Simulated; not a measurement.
Consider a 24-atom supercell of MgS in the rock salt structure (space group Fm-3m, No. 225; a = 5.1820 Å) at its relaxed geometry.

All numbers come from Kohn–Sham DFT with the PBEsol functional, run with PAW and 420 eV plane waves, scalar-relativistic without spin-orbit coupling.

One thing is altered: a neutral Li interstitial (started 2.24 Å from the nearest host atom), atoms relaxed at fixed cell, starting from a slightly rattled geometry.

Question: Predict the new largest displacement of a host atom from its site in the perfect cell.

Answer: The largest displacement of a host atom from its site in the perfect cell amounts to 0.26 Å.

Question: Predict the new total moment of the cell.

Answer: The total moment of the cell is 0.0 μB.

Question: What happens to the final site of the added atom?

Answer: The final site of the added atom is 4 S at 2.23–2.26 Å (tetrahedral).

Other magnetic orders, which the real material may have, were not ruled out. In so small a cell the defect repeats every few ångströms: this is an ordered compound, not a dilute defect. A case with no gap was solved on a k-mesh chosen for an insulator, which is coarse for it. Starting moments died away, wholly or in part, for Li interstitial (started 2.24 Å from the nearest host atom); another magnetic solution may exist. The defect cell is spin-polarised and ends with 0.0 μB.
